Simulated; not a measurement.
**Response to strain in TlI**

Take TlI in the CsCl type structure (space group Pm-3m, No. 221; a = 4.245 Å; a model cell) as the base. Axes: x, y, z lie along the cube axes.

Strains are applied to the cell and any free atomic positions relax; under biaxial strain the out-of-plane vector relaxes too.

Method: r2SCAN, PAW, cutoff 500 eV, no spin-orbit coupling.

Base values:

| Property | Result |
|---|---|
| Band gap | 2.08 eV |

### Question
The aim is a band gap between 1.58 eV and 1.66 eV. Which of these changes reaches it?
A) isotropic strain −3.75 %
B) biaxial strain −2.70 %, plane normal [110], relaxed out of plane
C) tensor shear ε_xy = +3.19 %

### Answer
A, isotropic strain −3.75 %. It gives 1.62 eV; tensor shear ε_xy = +3.19 % gives 1.91 eV; biaxial strain −2.70 %, plane normal [110], relaxed out of plane gives 1.86 eV. Changes not listed may reach it too

Spin-orbit coupling, missing from the scalar runs, can matter with I and Tl. Stability against distortions was not tested.
